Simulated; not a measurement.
Consider Zr-vacancy pair (Zr on one host Cu site, one Cu site vacant) in fcc Cu, neutral cell. Level of theory: PBE, PAW (plane waves to 420 eV).

Settings: 32 host sites, the relaxed PBE lattice, a 3×3×3 k-point mesh shifted by half a step, smearing 0.10 eV, spin-restricted, no image-charge correction. Energies are static. Forms of the defect that were not tried may lie lower. The cell is small: after hops A, B and D the vacancy is equally far from two or more periodic images of the Zr atom, so these barriers, and their order, may differ for an isolated pair.

Barriers: single points on a 5×5×5 k-point mesh shifted by half a step at the bands' geometries.

A. one Cu atom jumps into the vacancy from a nearby Cu site (Zr-vacancy distance between ideal sites 2.57 → 3.63 Å); the atom moves 2.44 Å along (0.00, -0.45, 0.50) of the unit cell; the moving atom starts with neighbours 2 Cu at 2.53, Cu at 2.53, 2 Cu at 2.57, 3 Cu at 2.60, 2 Cu at 2.61, Cu at 2.65; Zr at 3.26 Å and ends with Cu at 2.49, 2 Cu at 2.51, 2 Cu at 2.55, 3 Cu at 2.61, 2 Cu at 2.67; Zr at 2.64 Å; saddle order not checked, on a symmetry element.
B. one Cu atom jumps into the vacancy from a nearby Cu site (Zr-vacancy distance between ideal sites 2.57 → 4.45 Å); the atom moves 2.41 Å along (0.48, -0.46, 0.01) of the unit cell; the moving atom starts with neighbours Cu at 2.51, Cu at 2.52, 2 Cu at 2.53, 2 Cu at 2.54, Cu at 2.56, Cu at 2.58, 2 Cu at 2.59, Cu at 2.60 Å and ends with Cu at 2.46, Cu at 2.50, 2 Cu at 2.54, Cu at 2.56, 2 Cu at 2.59, Cu at 2.66, Cu at 2.66, Cu at 2.72; Zr at 2.65 Å; saddle order not checked.
C. the Zr atom itself jumps into the vacancy (Zr-vacancy distance between ideal sites 2.57 Å throughout); the atom moves 1.76 Å along (0.00, 0.34, 0.34) of the unit cell; the moving atom starts with neighbours 4 Cu at 2.58, 2 Cu at 2.67, 4 Cu at 2.78, Cu at 2.93, 2 Cu at 3.26 Å and ends with 4 Cu at 2.58, 2 Cu at 2.67, 4 Cu at 2.78, Cu at 2.93, 2 Cu at 3.26 Å; saddle order not checked, on a symmetry element.
D. one Cu atom jumps into the vacancy from a nearby Cu site (Zr-vacancy distance between ideal sites 2.57 → 5.13 Å); the atom moves 2.38 Å along (0.00, -0.46, -0.46) of the unit cell; the moving atom starts with neighbours 2 Cu at 2.50, 4 Cu at 2.53, 4 Cu at 2.56, Cu at 2.64 Å and ends with 4 Cu at 2.50, 2 Cu at 2.57, 4 Cu at 2.67; Zr at 2.71 Å; saddle order not checked, on a symmetry element.

A band can be held on a symmetry element, so unchecked saddle points there may be too high.

Task: Order them by forward barrier (lowest first) at the level PBE, PAW.

Result: C (0.19 eV), B (0.58 eV), D (0.69 eV), A (0.85 eV)
